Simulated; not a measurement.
Subject: the energy of one spin order of AlFe (CsCl type, Pm-3m) over another. The value is E(A) − E(B), in meV per atom.

A: AlFe (CsCl type, Pm-3m), 2 atoms in the cell; spin state with PBE: net moment 0.7 μB a cell.
```
AlFe
1.0
    2.87581     0.00000     0.00000
    0.00000     2.87581     0.00000
    0.00000     0.00000     2.87581
Al Fe
1 1
Direct
  0.00000   0.00000   0.00000
  0.50000   0.50000   0.50000
```

B: AlFe (CsCl type, Pm-3m), 2 atoms in the cell; spin state with PBE: run without spin. Conventional cell: a = b = c = 2.8709 Å, α = β = γ = 90.00°.

Method: PAW, neutral cells at 0 K with nuclei at rest, on structures from PBE. The program runs with its default PAW set. Other levels take these structures. The lattices are those relaxed with PBE, so at other levels the solids can be strained, which adds to the spread. The PBE and r2SCAN runs carried a dispersion term (D3(BJ) and D4), which is taken off where the name lacks it. PBEsol and RPBE were run without one. No search over spin orders was made beyond those shown.

Levels: PBE, PBE+D3(BJ), PBEsol, RPBE, r2SCAN, r2SCAN+D4.

Problem. Say for each level which of the two is the more stable.

Solution. parallel moments (A): PBE (-17), PBE+D3(BJ) (-15), PBEsol (-14), RPBE (-21), r2SCAN (-42), r2SCAN+D4 (-41) (values in meV/atom; within 4 meV/atom of zero counts as too close to call). The levels span 28 meV/atom, from r2SCAN (-42) to PBEsol (-14).
